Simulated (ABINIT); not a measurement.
# ABINIT run on Fe₃Ge (Fm-3m, 4 atoms in the cell): self-consistent single point

Method of the run: PBEsol, norm-conserving pseudopotentials (PseudoDojo nc-sr-04 PBEsol standard) (plane waves; ABINIT).

Input as run:

```
# Fe3Ge, PseudoDojo nc-sr-04 PBEsol standard
pp_dirpath "./"
pseudos "Fe.upf, Ge.upf"
acell 3*1.0
rprim
         0.0000000000    5.3166915393    5.3166915393
         5.3166915393   -0.0000000000    5.3166915393
         5.3166915393    5.3166915393   -0.0000000000
natom 4
ntypat 2
znucl 26 32
typat 1 1 1 2
xcart
         2.8134720000    2.8134720000    2.8134720000
         1.4067360000    1.4067360000    1.4067360000
         4.2202080000    4.2202080000    4.2202080000
         0.0000000000    0.0000000000    0.0000000000
      Angstrom
ecut 45 Ha
nsppol 2
spinat
      0 0 4
      0 0 4
      0 0 4
      0 0 0
occopt 3
tsmear 0.00499791
nband 47
kptopt 1
ngkpt 9 9 9
nshiftk 1
shiftk 0 0 0
nstep 60
toldfe 1.0e-09
prtwf 0
prtden 0
enunit 2
```

Output (repeated stretches shortened):

```
 Symmetries : space group Fm -3 m (#225); Bravais cF (face-center cubic)

 -outvars: echo values of preprocessed input variables --------
            acell      1.0000000000E+00  1.0000000000E+00  1.0000000000E+00 Bohr
             ecut      4.50000000E+01 Hartree
           enunit           2
              ixc     -116133
         kptrlatt        9    0    0      0    9    0      0    0    9
          kptrlen      6.76704355E+01
            natom           4
            nband          47
            ngfft          48      48      48
             nkpt          35
           nspden           2
           nsppol           2
            nstep          60
             nsym          48
           ntypat           2
           occopt           3
            rprim      0.0000000000E+00  5.3166915393E+00  5.3166915393E+00
                       5.3166915393E+00 -0.0000000000E+00  5.3166915393E+00
                       5.3166915393E+00  5.3166915393E+00 -0.0000000000E+00
          spgroup         225
           spinat      0.0000000000E+00  0.0000000000E+00  4.0000000000E+00
                       0.0000000000E+00  0.0000000000E+00  4.0000000000E+00
                       0.0000000000E+00  0.0000000000E+00  4.0000000000E+00
                       0.0000000000E+00  0.0000000000E+00  0.0000000000E+00
           toldfe      1.00000000E-09 Hartree
           tsmear      4.99791000E-03 Hartree
            typat      1  1  1  2
             xred      5.0000000219E-01  5.0000000219E-01  5.0000000219E-01
                       2.5000000219E-01  2.5000000219E-01  2.5000000219E-01
                       7.5000000219E-01  7.5000000219E-01  7.5000000219E-01
                       2.1857613497E-09  2.1857613497E-09  2.1857613497E-09
            znucl       26.00000   32.00000

== DATASET  1 ==================================================================

 Real(R)+Recip(G) space primitive vectors, cartesian coordinates (Bohr,Bohr^-1):
 R(1)=  0.0000000  5.3166915  5.3166915  G(1)= -0.0940434  0.0940434  0.0940434
 R(2)=  5.3166915  0.0000000  5.3166915  G(2)=  0.0940434 -0.0940434  0.0940434
 R(3)=  5.3166915  5.3166915  0.0000000  G(3)=  0.0940434  0.0940434 -0.0940434
 Unit cell volume ucvol=  3.0057606E+02 bohr^3
 Angles (23,13,12)=  6.00000000E+01  6.00000000E+01  6.00000000E+01 degrees

 getcut: wavevector=  0.0000  0.0000  0.0000  ngfft=  48  48  48
         ecut(hartree)=     45.000   => boxcut(ratio)=   2.11404

12 -116133 2 -1 1426                          pspcod,pspxc,lmax,lloc,mmax
     nproj     2     2     2

12 -116133 2 -1 1560                          pspcod,pspxc,lmax,lloc,mmax
     nproj     2     2     2

   4.71270024E+03                                ecore*ucvol(ha*bohr**3)

_setup2: Arith. and geom. avg. npw (full set) are    4333.274    4333.263
--- !BeginCycle
solver: {iscf: 7, nstep: 60, nline: 4, wfoptalg: 0, }
tolerances: {toldfe: 1.00E-09, }
...

     iter   Etot(hartree)     deltaE(h) residm    vres2    magn
 ETOT  1  -464.22908867744    -4.64E+02 2.93E-01 2.39E+02 6.822
 ETOT  2  -464.75192782853    -5.23E-01 2.48E-02 1.45E+03 6.238
 ETOT  3  -464.82263831198    -7.07E-02 1.43E-02 6.83E+02 6.031
 ETOT  4  -464.79604836422     2.66E-02 7.46E-03 1.02E+03 6.158
 ETOT  5  -464.87778380756    -8.17E-02 5.24E-03 2.42E+01 5.850
 ETOT  6  -464.87956735853    -1.78E-03 4.50E-03 5.17E+00 5.736
   [... 4 lines left out ...]
 ETOT 11  -464.88053441445    -3.65E-07 1.10E-03 1.05E-04 5.321
 ETOT 12  -464.88053442219    -7.74E-09 9.26E-04 7.46E-05 5.321
 ETOT 13  -464.88053442932    -7.13E-09 6.87E-04 2.07E-06 5.322
 ETOT 14  -464.88053442977    -4.51E-10 7.97E-04 2.39E-08 5.322
 ETOT 15  -464.88053442980    -2.22E-11 3.68E-04 2.16E-09 5.322
 At SCF step   15, etot is converged :
  for the second time, diff in etot=  2.217E-11 < toldfe=  1.000E-09

 Cartesian components of stress tensor (hartree/bohr^3)
  sigma(1 1)= -5.88260219E-05  sigma(3 2)=  0.00000000E+00
  sigma(2 2)= -5.88260219E-05  sigma(3 1)=  0.00000000E+00
  sigma(3 3)= -5.88260219E-05  sigma(2 1)=  0.00000000E+00

 Integrated electronic and magnetization densities in atomic spheres:
 Radius=ratsph(iatom), smearing ratsm=  0.0000. Diff(up-dn)=approximate z local magnetic moment.
 Atom    Radius    up_density   dn_density  Total(up+dn)  Diff(up-dn)
    1   2.00000     8.335349     5.818011     14.153360     2.517338
    2   2.00000     7.852511     6.400977     14.253488     1.451535
    3   2.00000     7.852511     6.400977     14.253488     1.451535
    4   2.00000     5.805109     5.842135     11.647244    -0.037026
  Sum:             29.845481    24.462099     54.307580     5.383381
 Total magnetization (from the atomic spheres):             5.383381
 Total magnetization (exact up - dn):                       5.321857

 ----iterations are completed or convergence reached----

 reduced coordinates (array xred) for    4 atoms
       0.500000002186      0.500000002186      0.500000002186
       0.250000002186      0.250000002186      0.250000002186
       0.750000002186      0.750000002186      0.750000002186
       0.000000002186      0.000000002186      0.000000002186
 cartesian forces (eV/Angstrom) at end:
    1     -0.00000000000000    -0.00000000000000    -0.00000000000000
    2     -0.00000000000000    -0.00000000000000    -0.00000000000000
    3     -0.00000000000000    -0.00000000000000    -0.00000000000000
    4     -0.00000000000000    -0.00000000000000    -0.00000000000000
 frms,max,avg= 0.0000000E+00 0.0000000E+00   0.000E+00  0.000E+00  0.000E+00 e/A
 length scales=  1.000000000000  1.000000000000  1.000000000000 bohr
              =  0.529177208590  0.529177208590  0.529177208590 angstroms
 Fermi (or HOMO) energy (hartree) =   0.48329   Average Vxc (hartree)=  -0.52426
 Magnetization (Bohr magneton)=  5.32185657E+00
   [... lines left out ...]
 Fermi (or HOMO) energy (eV) =  13.15100   Average Vxc (eV)= -14.26573
   [... lines left out ...]
 -38.73109  -38.48246  -38.48246  -38.48246  -11.49652  -11.49652  -11.49652  -11.46933
 -11.46933    0.78448    9.23912    9.23912    9.23912   10.15548   10.15548   11.48009
  11.48009   11.48009   13.80639   13.80639   13.80639   14.53540   14.53540   14.57123
  14.57123   15.92912   17.82484   17.82484   17.82484   19.86737   19.86737   19.86737
  22.34156   22.34156   22.34156   23.84616   26.74957   26.74957   31.77270
 prteigrs : prtvol=0 or 1, do not print more k-points.

--- !EnergyTerms
comment             : Components of total free energy in Hartree
kinetic             :  2.39896510831028E+02
hartree             :  1.08099831502958E+02
xc                  : -7.46496161974138E+01
Ewald energy        : -3.29418568839684E+02
psp_core            :  1.56788941257095E+01
local_psp           : -3.56049025272152E+02
non_local_psp       : -6.84312455673314E+01
internal            : -4.64873219416885E+02
'-kT*entropy'       : -7.31501291134447E-03
total_energy        : -4.64880534429796E+02
total_energy_eV     : -1.26500426714111E+04
band_energy         : -3.64162081394198E+01
...

-Cartesian components of stress tensor (GPa)         [Pressure=  1.7307E+00 GPa]
- sigma(1 1)= -1.73072103E+00  sigma(3 2)=  0.00000000E+00
- sigma(2 2)= -1.73072103E+00  sigma(3 1)=  0.00000000E+00
- sigma(3 3)= -1.73072103E+00  sigma(2 1)=  0.00000000E+00

 Calculation completed.
```

The run converged in 15 iterations.

The starting cell comes from a database of computed structures (which also holds hypothetical and non-ambient phases and stackings), without a prior relaxation at this level. Its lattice was rescaled by a random factor within 2.5 % of one. The magnetic order is the one reached from the typed start; others were not searched systematically.

Cost on one core of a shared machine: roughly 10 min.
